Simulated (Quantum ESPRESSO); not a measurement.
Parameter sweep on Sb₂Te₃ (R-3m, 5 atoms in the cell)

```yaml
crystal:
  lattice:
    - [2.14550, 1.23871, 10.56070]
    - [-2.14550, 1.23871, 10.56070]
    - [0.00000, -2.47742, 10.56070]
  atoms:
    - { symbol: Sb, position: [0.60420, 0.60420, 0.60420] }
    - { symbol: Sb, position: [0.39580, 0.39580, 0.39580] }
    - { symbol: Te, position: [0.78254, 0.78254, 0.78254] }
    - { symbol: Te, position: [0.21746, 0.21746, 0.21746] }
    - { symbol: Te, position: [0.00000, 0.00000, 0.00000] }
```

Base run A: PBE, GBRV 1.5 ultrasoft (PBE) pseudopotentials run with Quantum ESPRESSO, self-consistent single point.

Its settings: ecutwfc = 40 Ry; ecutrho = 200 Ry; occupations = smearing; smearing = fermi-dirac; degauss = 0.0099958 Ry; potentials = {Sb: sb_pbe_v1.4.uspp.F.UPF, Te: te_pbe_v1.uspp.F.UPF}; K_POINTS = automatic 5 5 5 1 1 1; conv_thr = 1e-10 Ry; mixing_beta = 0.7.

The starting cell comes from a database of computed structures (which also holds hypothetical and non-ambient phases and stackings), without a prior relaxation at this level. Its lattice was rescaled by a random factor within 2.5 % of one. The run gives no clean gap (levels at the Fermi energy touch, overlap or are partly filled at this smearing), which alone does not show that the compound is a metal.

ΔF is the free energy per atom less that of run A. 

Run A gave: pressure (GPa) 1.10; largest force (eV/Å) 0.190; iterations 13.

Runs:
- B: mixing_beta = 0.05
- C: mixing_beta = 0.1
- D: mixing_beta = 0.2
- E: mixing_beta = 0.3
- F: mixing_beta = 0.4
- G: mixing_beta = 0.5
- H: mixing_beta = 0.6
- I: mixing_beta = 0.8
- J: mixing_beta = 0.9

Which runs reach the base run's state, and which is quickest in iterations?

Runs B, C, D, E, F, G, H, I, J reached the same state as A (within 1 meV/atom). The fewest iterations to that state were 12 (I); the most were 35.

```tsv
run	ΔF (meV/atom)	pressure (GPa)	largest force (eV/Å)	iterations
A	0.00	1.10	0.190	13
B	0.00	1.10	0.190	35
C	0.00	1.10	0.190	21
D	0.00	1.10	0.190	16
E	0.00	1.10	0.190	16
F	0.00	1.10	0.190	15
G	0.00	1.10	0.190	13
H	0.00	1.10	0.190	13
I	0.00	1.10	0.190	12
J	0.00	1.10	0.190	13
```
